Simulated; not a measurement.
One hop of interstitial H in wurtzite AlN, charge -1 (H moves farthest, from the lowest site run), by climbing-image NEB in supercells of different size; the bands were relaxed at Γ only, and the barriers come from single points on a 2×2×2 mesh in both cells. The numbers are results of PBE, PAW (plane waves to 420 eV), not measurements. Static nuclei, no finite-size correction. Saddle orders were checked for a part of the study's bands only and are not shown. Charge states are imposed.

```csv
Cell and mesh,Hop (Å),Neighbours at the saddle,Barrier (eV)
"72 sites, 2×2×2 shifted along c, single points at the band's geometries",2.49,3 Al at 1.84; 3 N at 2.02 Å,1.89
"192 sites, 2×2×2 shifted along c, single points at the band's geometries",2.51,"2 Al at 1.84, Al at 1.85; 3 N at 2.04 Å",…
```

### Question
Complete the blanks.

### Answer

- 192 sites, 2×2×2 shifted along c, single points at the band's geometries, Barrier (eV): 1.75

From the smallest to the largest cell the barrier changes by -0.14 eV.
